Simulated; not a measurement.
# Computed paths: Ti vacancy in TiO2 (Pbca), charge state -4

Defect: Ti vacancy in TiO2 (Pbca), charge state -4. The numbers are results of PBE, PAW (plane waves to 420 eV), not measurements.

Settings: 96 host sites, the relaxed PBE lattice, the Γ point alone, smearing 0.01 eV, spin-restricted, no image-charge correction. No zero-point or tunnelling terms. The charge state is imposed; whether it is stable for some Fermi level was not computed. Forms of the defect that were not tried may lie lower.

Barriers: single points on a 2×2×2 k-point mesh shifted by half a step at the bands' geometries.

```tsv
Route	Start site over the lowest site run (eV)	Hop (Å)	Forward barrier (eV)	Backward barrier (eV)	Neighbours at the start	Neighbours at the saddle	Saddle order	Forward, on the band's own sampling (eV)
one Ti atom jumps into the vacancy from a nearby Ti site	0.00	3.52	2.64	2.64	O at 1.78, O at 1.89, O at 1.95, O at 2.02, O at 2.08, O at 2.11 Å	O at 1.72, O at 1.83, O at 1.89, O at 1.93 Å	not checked	2.64
```

Paths come from nudged elastic bands with a climbing image.   A further band (one Ti atom jumps into the vacancy from a nearby Ti site, 3.38 Å) gave 1.58 eV forward on its own sampling, 1.58 eV above the lowest site run, but a shoulder points to a second hump between its images, so it is not taken as a result. A further band (one Ti atom jumps into the vacancy from a nearby Ti site, 2.59 Å) gave 1.50 eV forward on its own sampling, 1.50 eV above the lowest site run, but a shoulder points to a second hump between its images, so it is not taken as a result. A further band (one Ti atom jumps into the vacancy from a nearby Ti site, 2.70 Å) gave 1.46 eV forward on its own sampling, 1.46 eV above the lowest site run, but a shoulder points to a second hump between its images, so it is not taken as a result.
